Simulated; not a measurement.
The parent structure is Hf3N4 (space group I-43d, No. 220; a = 6.7342 Å). Axes: x, y, z lie along the cube axes.

Method: PBE, PAW, 420 eV (no spin-orbit coupling).

For the base:

The valence-band top at Γ is 0.00, 0.00, 0.00 eV and the band gap comes out as 1.04 eV.

The change: strain tensor (xx, yy, zz, yz, xz, xy) = (+0.59, −1.61, −0.82, −1.28, −0.06, +1.00) %, atoms relaxed at fixed cell.

**Question.** What happens to the valence-band top at Γ, band gap, stress, hole mass and energy relative to the base?

**Answer.** The valence-band top at Γ (three highest levels, from the VBM) goes from 0.00, 0.00, 0.00 eV to 0.00, -0.09, -0.22 eV; the band gap falls by 0.082 eV (1.04 eV → 0.95 eV); the stress (xx, yy, zz, yz, xz, xy; compression positive) comes out as (1.16, 7.96, 5.44, 3.55, 0.16, -2.49) GPa; the hole mass comes out as 1.8 mₑ along x, 0.24 mₑ along y, 1.3 mₑ along z (at Γ); the energy goes up by 9.9 meV/atom.

With Hf present, leaving out spin-orbit coupling can change the band edges. Effective masses come from finite differences of ±0.01 Å⁻¹. Whether these cells are dynamically stable was not tested.
